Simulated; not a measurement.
```yaml
crystal:
  lattice:
    - [3.84516, 0.00000, 0.00000]
    - [0.00000, 6.30568, 0.00000]
    - [0.00000, 0.00000, 6.98530]
  atoms:
    - { symbol: Zn, position: [0.00000, 0.00772, 0.00745] }
    - { symbol: S, position: [0.00000, 0.37897, 0.99582] }
    - { symbol: Zn, position: [0.50000, 0.50772, 0.15220] }
    - { symbol: S, position: [0.50000, 0.87897, 0.16383] }
    - { symbol: Zn, position: [0.50000, 0.98931, 0.48555] }
    - { symbol: Se, position: [0.50000, 0.37600, 0.48544] }
    - { symbol: Zn, position: [0.00000, 0.48931, 0.67410] }
    - { symbol: Se, position: [0.00000, 0.87600, 0.67422] }
```

Level of theory: PBE (plane waves to 420 eV, PAW). No spin–orbit coupling; PBE gaps are too small against experiment. Its k-point mesh 6×4×4, Fermi–Dirac width 0.01 eV.

Question: This cell holds two materials in layers. Name them, and give its gap.

Answer: A (10-10) superlattice of 1 layers of ZnS and 1 of ZnSe (both in the wurtzite type), in-plane lattice that of ZnS; the cell holds Zn4S2Se2 (ZnS and ZnSe held in this type, which need not be the stable form).
| Quantity | Result |
|---|---|
| strain of bulk ZnSe held on this lattice, in plane and along the normal | -5.01 and -5.13 %, then +4.42 % |
| PBE gap of the superlattice over the mesh and listed points off it | 1.47 eV |
